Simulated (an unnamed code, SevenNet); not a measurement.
For TiGe2 (Fddd, No. 70, 6 atoms in the cell; start mp-567889), the machine-learned potential SevenNet-l3i5 (trained on PBE and PBE+U data) gives:

| Property | Value |
|---|---|
| equilibrium volume per atom | 16.17 Å³/atom |
| enthalpy of formation | -0.443 eV/atom |

Question: What does LDA in the unnamed code (plane waves, PAW) give for the same quantities?

Answer: 
- equilibrium volume per atom: 15.08 Å³/atom (shrinks by 6.7 %)
- formation enthalpy: -0.532 eV/atom (moves by -0.089 eV/atom)

Changes are worked out from the printed values.

Unless a cell is named, each level is at its own relaxed cell (SevenNet-l3i5 16.17, LDA 15.08 Å³/atom).

Caveats: the relaxation could not lower the start's symmetry, so the cell can be a saddle point above a distorted one (SevenNet-l3i5, LDA). The unnamed code's density-functional and Hartree–Fock values are scalar-relativistic unless marked +SOC, with PAW data made under PBE.

A start named mp-… is a Materials Project structure, which need not be a measured phase.

The unnamed code is a quantum-chemistry and plane-wave program.
